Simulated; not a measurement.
**WS2 under load (space group R3m): band-edge transport data**

```xyz
3
Lattice="1.5676 0.9051 5.9978 -1.5676 0.9051 5.9978 0.0000 -1.8102 5.9978" Properties=species:S:1:pos:R:3 pbc="T T T"
W      0.0000     0.0000     0.0118
S      0.0000     0.0000     7.5779
S      0.0000     0.0000     4.4426
```

Computed with PBEsol+D3BJ with spin-orbit coupling, rigid bands (plane waves, PAW). Condition of this run: hydrostatic pressure -2 GPa (the target of the relaxation). How the cell was made: cell and atoms relaxed with PBEsol+d3bj, then loaded as said.

```yaml
band_gap: 0.70 eV
electron conductivity mass (300 K, dilute): 0.53 (x), 0.53 (y), 0.44 (z) mₑ
hole conductivity mass (300 K, dilute): 0.55 (x), 0.55 (y), 0.83 (z) mₑ
effective density of states N_c (300 K): 2.5e19 cm⁻³
effective density of states N_v (300 K): 1.3e19 cm⁻³
density_of_states_mass_electrons: 1.01 mₑ
density_of_states_mass_holes: 0.64 mₑ
Seebeck coefficient, n-type 1e19 cm⁻³, 300 K: -299 μV/K
Seebeck coefficient, p-type 1e19 cm⁻³, 300 K: 239 μV/K
best p-type power factor at 300 K for τ = 10 fs (best axis; densities from 1e16 to 1e21 cm⁻³ tried, whether or not they can be reached): 3.7 μW/(cm·K²) at 3e19 cm⁻³
```

Rigid bands; masses and Seebeck coefficients take one relaxation time τ for all states and one kind of carrier; polarons and phonon drag are left out. Geometry: cell and atoms relaxed with PBEsol+D3(BJ).

WS2 under load (space group R3m) is not the form stable at room temperature and pressure; it is a metastable, high-pressure, high- or low-temperature or hypothetical form. PBEsol with a dispersion correction tends to overbind, so the cell can be several per cent short, in bad cases over ten, which usually narrows a gap: WS2 under load (space group R3m).
